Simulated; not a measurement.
Phonon-limited electron mobility of Si (Fd-3m) in cm²/(V·s), PBEsol, finite-displacement electron-phonon coupling, linearised Boltzmann equation. Geometry: relaxed with this functional, without spin-orbit coupling.

| Condition | μ |
|---|---|
| 150 K | 7000 |
| 200 K | 3700 |
| 250 K | 2240 |
| 300 K | 1470 |
| 350 K | ___ |
| 400 K | 761 |
| 500 K | 457 |
| 600 K | ___ |

Some entries are withheld; supply them.


- 350 K, μ: 1030
- 600 K, μ: 303

What exponent p of μ ∝ T^−p fits 200 to 400 K (along x)?

p ≈ 2.3; acoustic deformation-potential scattering alone gives 1.5.

Scattering by harmonic phonons alone: no impurities, screening or carrier-carrier scattering, bands fixed at 0 K. From a coarser fine mesh the values given move by up to 6 %. The mesh was bound by memory.
